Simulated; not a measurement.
zinc-blende InAs: the defect In vacancy

These are PBE, PAW (plane waves to 420 eV) values and carry that method's errors. Set-up: 64-site cell; 2×2×2 shifted k-points; start: the In site emptied, with a moment of 1 μB (no other spin state was tried, so a high-spin state may lie lower); no spin–orbit coupling; the functional closes the host's gap; energies good to tenths of an eV.

Neighbours after relaxation, in Å: of the emptied site: As 2.33, As 2.33, As 2.33, As 2.33.

Formation energies E_f are those of the neutral cell. Chemical conditions: As-rich (Δμ(In) = -0.48 eV; only phases computed here count, gases as isolated molecules at 0 K); In-rich (Δμ(In) = 0.00 eV; only phases computed here count, gases as isolated molecules at 0 K). Reference phases: In: tetragonal indium.

| charge | moment (μB) | largest move off a lattice site (Å) | E_f, As-rich (eV) | E_f, In-rich (eV) |
|---|---|---|---|---|
| 0 | 1.0 | 0.35 | 2.71 | 3.19 |

All states together cost very roughly 2.9 core-hours.
